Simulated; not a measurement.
Consider interstitial K in KBr (Fm-3m), charge state +1. The step: a concerted move, in which K travels most; the atom moves 3.35 Å along (0.00, 0.00, 0.50) of the unit cell; the moving atom starts with neighbours 4 Br at 2.99; 4 K at 3.39 Å and ends with 4 Br at 2.99; 4 K at 3.39 Å. DFT values are from the program (plane-wave PAW, 420 eV unless said) in a cell of 64 host sites, spin-restricted, static, with no finite-size correction. The charge state is imposed; whether it is stable for some Fermi level was not computed. Sites that were not tried may lie lower. For the PBE band: the saddle point's order was not checked, and it lies on a symmetry element of the cell, where a band can be held.

| Level | Forward barrier (eV) | Cost of the band or of the saddle's single point |
|---|---|---|
| CHGNet universal potential (has no charge state), its own band | 0.37 | - |
| PBE, the Γ point alone, band relaxed | 0.44 | roughly 10 core-minutes |
| PBE, a 2×2×2 k-point mesh shifted by half a step, same geometries | 0.45 | around 3 core-minutes (rough) |
| r2SCAN at 500 eV, the Γ point alone, same geometries | ___ | roughly 70 core-seconds |

Fill in the missing entries.


- r2SCAN at 500 eV, the Γ point alone, same geometries, Forward barrier (eV): 0.46

The program is a quantum-chemistry and plane-wave code.
